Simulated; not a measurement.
MgSe, response to strain

Take MgSe in the rock salt structure (space group Fm-3m, No. 225; a = 5.472 Å) as the base. Axes: x, y, z lie along the cube axes.

Strains are applied to the cell and any free atomic positions relax; under biaxial strain the out-of-plane vector relaxes too.

The values are results of r2SCAN, spin-orbit coupling left out, not measurements.

Notes on the quantities. energy relative to the base: free energy F.

| change | band gap | volume per atom | energy relative to the base | space group |
|---|---|---|---|---|
| base | 2.48 eV | 20.48 Å³ | 0 meV/atom | Fm-3m (No. 225) |
| biaxial strain +2.99 %, plane normal [001], relaxed out of plane | 2.21 eV | 21.36 Å³ | +14 meV/atom | I4/mmm (No. 139) |
| biaxial strain −4.29 %, plane normal [110], relaxed out of plane | 1.89 eV | 19.27 Å³ | +37 meV/atom | Immm (No. 71) |
| biaxial strain −1.33 %, plane normal [110], relaxed out of plane | 2.34 eV | 20.09 Å³ | +3.4 meV/atom | Immm (No. 71) |
| isotropic strain +5.13 % | 2.20 eV | 23.80 Å³ | +86 meV/atom | Fm-3m (No. 225) |
| uniaxial strain ε_zz = −1.50 % | 2.43 eV | 20.18 Å³ | +1.9 meV/atom | I4/mmm (No. 139) |
| uniaxial strain ε_zz = +0.42 % | 2.45 eV | 20.57 Å³ | +0.1 meV/atom | I4/mmm (No. 139) |
| tensor shear ε_xz = +2.88 % | 2.08 eV | 20.47 Å³ | +10 meV/atom | Immm (No. 71) |
| tensor shear ε_yz = +0.72 % | 2.40 eV | 20.48 Å³ | +0.6 meV/atom | Immm (No. 71) |
| tensor shear ε_xy = −1.51 % | 2.30 eV | 20.48 Å³ | +2.8 meV/atom | Immm (No. 71) |

No phonon test of stability was made.
